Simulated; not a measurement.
System: AuBr (I4₁/amd, No. 141, 8 atoms in the cell; start mp-570140; a measured phase of this formula has another space group). Method: r²SCAN (PAW).

Settings: plane-wave cutoff 500 eV, 8×8×8 k mesh, Fermi–Dirac smearing 0.05 eV, scalar-relativistic PAW data made under PBE.

Cell (relaxed at this level):

```
CELL_PARAMETERS angstrom
     -3.58308     3.58308     4.59298
      3.58308    -3.58308     4.59298
      3.58308     3.58308    -4.59298
ATOMIC_POSITIONS crystal
  Au 0.87500 0.62500 0.75000
  Au 0.37500 0.12500 0.25000
  Au 0.87500 0.12500 0.25000
  Au 0.87500 0.12500 0.75000
  Br 0.44708 0.94708 0.50000
  Br 0.69708 0.69708 0.00000
  Br 0.30292 0.30292 0.00000
  Br 0.05292 0.55292 0.50000
```

**Question.** Give the computed band gap.

**Answer.** 
* **band gap**: 2.37 eV (on the SCF k mesh)

Note: the relaxation could not lower the start's symmetry, so the cell can be a saddle point above a distorted one.

Spin–orbit coupling is not included; with these elements it can move the gap by several tenths of an eV or more.

The computed numbers hold no vibrational or temperature effects.

A start named mp-… is a Materials Project structure, which need not be a measured phase.

The program is a code for electronic structure.
